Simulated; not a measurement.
## Effect of uniaxial strain ε_xx = −4.22 % on ZrS2

Start from ZrS$_{2}$ in the CdI2 type structure (space group P-3m1, No. 164; a = 3.6348 Å, c = 5.7197 Å; layered, stacked along the Cartesian z axis). Axes: x lies along a and z along c of the hexagonal cell.

The change: the cell is compressed by 4.22 % along x with no lateral relaxation, atoms relaxed at fixed cell.

Method: Kohn–Sham DFT with the PBE-D3(BJ) functional, run with PAW and 420 eV plane waves, no SOC. Γ-centred 10×10×6 mesh, Fermi–Dirac width 0.05 eV.

The volume per atom decreases by 0.92 Å³ (21.81 Å³ → 20.89 Å³) and the space group goes from P-3m1 (No. 164) to C2/m (No. 12). The shortest interatomic distance drops by 0.025 Å to 2.532 Å and the energy rises by 18 meV/atom. The pressure (mean of the normal stresses, compression positive) goes from zero to 2.69 GPa and the band gap falls by 0.32 eV, from 0.66 eV to 0.34 eV. The gap character comes out as indirect, Γ → M₂ and the valence-band top at Γ (three highest levels, from the VBM) changes from 0.00, -0.24, -0.24 eV to 0.00, -0.02, -0.28 eV. The largest internal atomic displacement is 0.040 Å and the stress (xx, yy, zz, yz, xz, xy; compression positive) amounts to (6.52, 1.16, 0.39, -0.18, 0.00, 0.00) GPa.

Cost of the whole job for the changed cell (relaxation, final SCF and bands): very roughly 80 core-seconds.

Whether these cells are dynamically stable was not tested. Labels are those of the standard path for the cell's own space group.
